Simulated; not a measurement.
A zone-centre phonon calculation of Rb (Fddd, 4 atoms in the cell) with the program.

Method of the run: LDA (PW92), default PAW files made with PBE (plane waves).

```yaml
crystal:
  lattice:
    - [0.00000, 8.88095, 8.88959]
    - [2.45851, 0.00000, 8.88959]
    - [2.45851, 8.88095, 0.00000]
  atoms:
    - { symbol: Rb, position: [0.12998, 0.87002, 0.12998] }
    - { symbol: Rb, position: [0.87002, 0.12998, 0.87002] }
    - { symbol: Rb, position: [0.12002, 0.37998, 0.12002] }
    - { symbol: Rb, position: [0.37998, 0.12002, 0.37998] }
```

Reference input (self-consistent single point, DFT, LDA (PW92), plane waves, default PAW files made with PBE): basis.ecutwfc = 420 eV; kpoints.mp_grid.grid = 5 5 5; hamiltonian.xc = lda; hamiltonian.pseudopotentials = {kind: paw} (the program's default PAW files); scf.occupations.method = gaussian; scf.occupations.width = 0.1 eV. This run's input differs from it in these lines:

```diff
@@ -20,6 +20,5 @@
   occupations: { method: gaussian, width: 0.1 eV }
-output:
-  forces: true
-  eigenvalues: true
-  stress: true
+  convergence: { dr2_threshold: 1.0e-03 eV }
+phonons:
+  method: dfpt
```

Output (repeated stretches shortened):

```
SCF iter   1: F=—  HF=-12682.720704 eV  |F-HF|=—  |Δ(HF+E_count)|=         —  Δρ=2.65e-3  dr2=1.94e-2  ethr=1.77e-3  ⟨swp⟩=8.1  Hψ=4180  notcnv=0
all-band conjugate gradients solve this SCF's bands
preconditioner: auto → Kerker (q_TF=auto, 1.836 Å⁻¹)
SCF iter   2: F=—  HF=-12682.717807 eV  |F-HF|=—  |Δ(HF+E_count)|=   2.90e-3  Δρ=1.40e-3  dr2=8.45e-3  ethr=5.38e-5  ⟨swp⟩=2.0  Hψ=1491  notcnv=0
SCF iter   3: F=—  HF=-12682.717768 eV  |F-HF|=—  |Δ(HF+E_count)|=   3.93e-5  Δρ=3.28e-4  dr2=1.43e-3  ethr=2.35e-5  ⟨swp⟩=2.0  Hψ=1564  notcnv=0
SCF iter   4: F=—  HF=-12682.717889 eV  |F-HF|=—  |Δ(HF+E_count)|=   1.21e-4  Δρ=2.34e-4  dr2=2.36e-4  ethr=3.96e-6  ⟨swp⟩=3.0  Hψ=1579  notcnv=0
iter 5 did not close the SCF: its close was put off for the readings that it lacked (scf_convergence_deferred on its scf_iter line)
SCF iter   5: F=-12682.717820 eV  HF=-12682.717835 eV  |F-HF|=1.44e-5  |Δ(HF+E_count)|=   5.44e-5  Δρ=7.93e-5  dr2=3.57e-5  ethr=6.55e-7  ⟨swp⟩=2.0  Hψ=1545  notcnv=0
SCF iter   6: F=-12682.717828 eV  HF=-12682.717828 eV  |F-HF|=4.95e-7  |Δ(HF+E_count)|=   6.87e-6  Δρ=1.28e-5  dr2=7.35e-7  ethr=9.92e-8  ⟨swp⟩=13.7  Hψ=8066  notcnv=0
SCF 1 converged in 6 iterations: F = -12682.717828 eV  dr2 = 7.35e-7
DFPT response loops at Γ: preconditioner auto → Kerker (q_TF=auto, 1.836 Å⁻¹) (partly filled bands, converged f_vac=0.000) …
Free energy (F): -12682.717828 eV
Internal energy: -12682.694065 eV  (E = F + TS)
E sigma→0 (E₀):  -12682.705947 eV
Entropy (-TS):   -0.023764 eV (-5.941 meV/atom)
Fermi energy:    1.478925 eV
--- Phonons (Γ-DFPT): 3 representative perturbations + reference, on 39 of 125 k-points (Σ response iterations 8) ---
  k mesh reduced under 2 symmetry operations, with k and −k counted as one. Each operation leaves every solved displacement unchanged or reverses it
  ASR residual: 2.045e-2 → 0.000e0 eV/Å²; symmetrization residual: 2.400e-7 eV/Å²
  ASR residual per site (eV/Å²): 2.05e-2 2.05e-2 2.05e-2 2.05e-2
  Γ frequencies (cm⁻¹): -16.98 -16.75 -11.38 -7.45 0.00 0.00 0.00 10.41 37.65 41.06 42.73 45.48
  non-analytic LO–TO correction: not included (Born effective charges unavailable; polar crystals: no LO–TO splitting at Γ)
```

The run converged in 6 iterations.  The full log also holds: “iter 5 did not close the SCF: its close was put off for the readings that it lacked (scf_convergence_deferred on its scf_iter line)”.

Summary of the result:
Free energy E − TS (on the zero of these files): -12682.7178 eV
Fermi level (on the code's own zero): 1.48 eV
Zone-centre frequencies (cm⁻¹; negative means imaginary): -17, -17, -11, -7, 0, 0, 0, 10, 38, 41, 43, 45

The starting cell comes from a database of computed structures (which also holds hypothetical and non-ambient phases and stackings), without a prior relaxation at this level. Its lattice was rescaled by up to half a per cent. Under LDA the cell is stretched: its pressure is -0.39 GPa, which is large for so soft a metal, and forces of 0.017 eV/Å remain on the atoms. The imaginary modes therefore belong to this stretched cell and may change on relaxation. Rubidium is body-centred cubic at ambient conditions, so these frequencies describe this Fddd cell and not the ordinary metal. They come from a single 5 × 5 × 5 k-mesh, whose convergence was not tested, and from a loose convergence threshold (1e-3 eV, against 1e-7 eV in the reference run), with only 8 response iterations over three perturbations. The soft and imaginary modes should be checked at a tighter threshold. The acoustic sum rule's residual (0.02 eV/Å²) is about as large as the force constants of the softest modes, so the signs of those at -7 and 10 cm⁻¹ are not settled.

Cost on one core of a shared machine: roughly 3 min.

Keys are those of the program.
